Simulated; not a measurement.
## A computed series for hypothetical CsCl type NbAs: thickness series

Consider NbAs in the CsCl type structure (space group Pm-3m, No. 221; a = 3.218 Å; a hypothetical phase, not in the database extracts checked). Axes: x, y, z lie along the cube axes.

Free-standing slabs (2 atom(s) a layer) normal to [110] with 15 Å of vacuum; in-plane cell held at bulk.

Computed with PBE (plane waves to 420 eV, PAW, scalar-relativistic without spin-orbit coupling).

Notes on the quantities. excess energy per area of both faces: slab less bulk energy over the cell's area: twice a surface energy; uncertain by up to 0.2 J/m²; layer's space group: with vacuum.

| variant | excess energy per area of both faces | thickness between the outermost nuclei | layer's space group | shortest interatomic distance |
|---|---|---|---|---|
| base | – | – | – | 2.787 Å |
| 1 layer | – | – | Pmmm (No. 47) | 2.787 Å |
| 2 layers | ___ | 2.54 Å | Pmma (No. 51) | ___ |
| 3 layers | 2.2 J/m² | 4.72 Å | Pmmm (No. 47) | 2.624 Å |
| 4 layers | 1.8 J/m² | 7.10 Å | Pmma (No. 51) | 2.630 Å |
| 5 layers | 1.9 J/m² | 9.35 Å | Pmmm (No. 47) | 2.636 Å |
| 6 layers | 1.8 J/m² | 11.68 Å | Pmma (No. 51) | 2.634 Å |
| 7 layers | 1.9 J/m² | 13.93 Å | Pmmm (No. 47) | 2.636 Å |

What belongs in the blanks?


- 2 layers, excess energy per area of both faces: 1.34 J/m²
- 2 layers, shortest interatomic distance: 2.663 Å

The excess energy carries the mismatch between the slab's and the bulk's meshes. Stability against distortions was not tested. All final runs are without spin polarisation. NbAs has a high density of states at the Fermi level and may be magnetic at this level.

The program is a code for electronic structure.
